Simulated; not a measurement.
The (115) surface of silicon, 2 pairs of surface atoms bonded, Cl on 5 of 6 dangling bonds, none on a paired Si at depth 0.0 Å (bottom of the slab: built like the top, H on every dangling bond, free)

The numbers are results of PBE (plane waves to 420 eV, PAW), not measurements.

Slab: 59 atoms, 15.8 Å thick at the start with caps and adatoms; k 4x3x1, smearing 0.025 eV, dipole-corrected; 8 atoms held, the rest relaxed; no symmetry held; spin-polarised, ending with about 1.0 μB a cell; orders that need a larger cell were not tried, no spin-orbit, no U. In PBE it lies 0.07 eV a 1x1 cell over the lowest computed structure of the same composition (2 pairs of surface atoms bonded, Cl on 5 of 6 dangling bonds, none on a one-bond Si at depth 0.8 Å).

```
Quantity                                                          Result
-----------------------------------------------  -----------------------
gap of the slab on its k-mesh                                    0.61 eV
highest filled level below the top vacuum level                  5.76 eV
energy released by relaxation                                    2.31 eV
magnetic moment of the cell                                      1.00 μB
cost                                             roughly 60 core-minutes
```
